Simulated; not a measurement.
Inside the gap of an insulator the Bloch states are evanescent, with a wavenumber k + iκ along the transport direction.

Data:

```
CELL_PARAMETERS angstrom
      3.87600     0.00000     0.00000
      0.00000    10.95745     0.00000
      0.00000     0.00000     4.43136
ATOMIC_POSITIONS crystal
  Ge 0.75000 0.12315 0.11414
  Ge 0.25000 0.87685 0.88586
  Ge 0.25000 0.37685 0.61414
  Ge 0.75000 0.62315 0.38586
  Se 0.75000 0.85459 0.49815
  Se 0.25000 0.14541 0.50185
  Se 0.25000 0.64541 0.99815
  Se 0.75000 0.35459 0.00185
```

The cell was relaxed by PBE-D3(BJ).

Transport runs along the normal of the first two printed cell vectors.

The gap is the functional's own. No spin-orbit coupling. Mid-gap values are those at the computed energy nearest the middle.

Q: Give the band gap and the smallest decay constant κ at mid-gap that r2SCAN yields.

A: Gap 0.98 eV on a 8×4×8 mesh; κ = 0.122 1/Å, at the zone centre.
